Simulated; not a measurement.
Starting structure for a constructed model of the (0001) surface of hcp Ti, a layer of Al in place of the second plane (bottom of the slab: a bare face, its two planes held).

```xyz
6
Lattice="2.9386 0.0000 0.0000 -1.4693 2.5449 0.0000 0.0000 0.0000 27.5000" Properties=species:S:1:pos:R:3 pbc="T T T"
Ti     1.4693     0.8483     8.1696
Ti     0.0000     1.6966    10.4954
Ti     1.4693     0.8483    12.8211
Ti     0.0000     1.6966    15.1469
Al     1.4693     0.8483    17.2386
Ti     0.0000     1.6966    19.3304
```

Calculation: PBE (plane waves to 420 eV, PAW).

Set-up: 6 atoms, 11.2 Å thick at the start; mesh 15x15x1; 0.1 eV smearing; dipole correction on; 2 atoms held, the rest relaxed; held to the start's symmetry, so lower structures may exist; no spin, no spin-orbit, no U. Held atoms (counted from 1): 1, 2.

Which atoms move most when this structure relaxes, how far, and what energy is gained?

the energy falls by 0.18 eV. In PBE it lies 0.13 eV a 1x1 cell over the lowest computed structure of the same composition (a layer of Al in place of the third plane). Moves over a fifth of the largest (Å, atoms counted from 1):

| atom | Δx | Δy | Δz |
|---|---|---|---|
| Ti6 | 0.00 | 0.00 | 0.38 |
| Al5 | 0.00 | 0.00 | 0.23 |

Path of the relaxation:

```
step  E − E_final (eV)  largest force component (eV/Å)
----  ----------------  ------------------------------
1                0.182                           1.095
2                0.022                           0.104
3                0.000                           0.029
4                0.000                           0.012
```
